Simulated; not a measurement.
GaAs under load (space group P6_3mc), r2SCAN with spin-orbit coupling, rigid bands. Condition of this run: uniaxial stress along c of -1.2 GPa (compression positive) (the target of the relaxation). Band gap 0.81 eV, N_c = 3.53e17 cm⁻³ and N_v = 4.66e18 cm⁻³ at 300 K, conductivity masses along x (a = (3.98, 0.00, 0.00) Å; b = (-1.99, 3.45, 0.00) Å; c = (0.00, 0.00, 6.63) Å) of 0.0651 mₑ (electrons) and 0.277 mₑ (holes). Take k_BT = 0.02585 eV.

Problem. A film of it is 8 nm thick, with its normal along the direction named. Estimate the confinement energies in an infinite well.

Solution. ħ²π²/(2m t²) = 0.376 eV·nm²/(m/mₑ × t²) gives 90.3 meV for electrons and 21.2 meV for holes, so the gap would widen to about 0.92 eV. Finite barriers and nonparabolic bands lower this, and with several valleys or bands the heaviest mass along the normal sets the lowest level, not this average.

Problem. Find the intrinsic carrier density and the intrinsic Fermi level.

Solution. n_i = √(N_c N_v) exp(−E_g/2k_BT) = 1.28e18 × exp(−15.67) = 2.0e11 cm⁻³. The level lies (k_BT/2) ln(N_v/N_c) = 33 meV from mid-gap (positive towards the conduction band). Each 0.1 eV added to the gap lowers n_i by a factor of 6.9.

Problem. What thermal injection velocity √(2k_BT/πm) limits a ballistic channel along the direction named?

Solution. 2.11e7 cm/s for electrons and 1.02e7 cm/s for holes, a ratio of √(m_h/m_e) = 2.06, for dilute carriers.

Rigid bands with the computed gap; masses take one relaxation time for all states. Geometry: cell and atoms relaxed with PBEsol.
